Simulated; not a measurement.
**A computed series for AlP: response to strain**

The parent structure is AlP in the zinc blende structure (space group F-43m, No. 216; a = 5.4786 Å). Axes: x, y, z lie along the cube axes.

Strains are applied to the cell and any free atomic positions relax; under biaxial strain the out-of-plane vector relaxes too; under stress the whole cell relaxes.

The values are results of DFT with r2SCAN, PAW potentials and a 500 eV plane-wave cutoff, without spin-orbit coupling, not measurements.

| change | band gap | shortest interatomic distance | gap character | space group |
|---|---|---|---|---|
| base | 1.93 eV | 4.483 bohr | indirect, Γ → X | F-43m (No. 216) |
| biaxial strain −2.27 %, plane normal [001], relaxed out of plane | 1.72 eV | 4.448 bohr | indirect, Γ → X | I-4m2 (No. 119) |
| biaxial strain −2.45 %, plane normal [111], relaxed out of plane | 1.69 eV | 4.416 bohr | indirect, Γ → F | R3m (No. 160) |
| biaxial strain −0.96 %, plane normal [111], relaxed out of plane | 1.85 eV | ? | indirect, Γ → F | R3m (No. 160) |
| isotropic strain +1.41 % | 2.00 eV | 4.546 bohr | indirect, Γ → X | F-43m (No. 216) |
| uniaxial strain ε_xx = −5.34 % | 1.45 eV | 4.405 bohr | indirect, Γ → M | I-4m2 (No. 119) |
| uniaxial strain ε_yy = −2.10 % | 1.74 eV | 4.452 bohr | indirect, Γ → M | I-4m2 (No. 119) |
| tensor shear ε_xz = +1.71 % | 1.71 eV | 4.462 bohr | indirect, Γ → X | Imm2 (No. 44) |
| uniaxial stress, 2 GPa tension along z | 1.85 eV | 4.494 bohr | indirect, Γ → X | I-4m2 (No. 119) |

Q: What belongs in the blanks?

A: 
- biaxial strain −0.96 %, plane normal [111], relaxed out of plane, shortest interatomic distance: 4.456 bohr

Beyond what the load breaks, stability against distortions was not tested. Labels are those of the standard path for the cell's own space group.
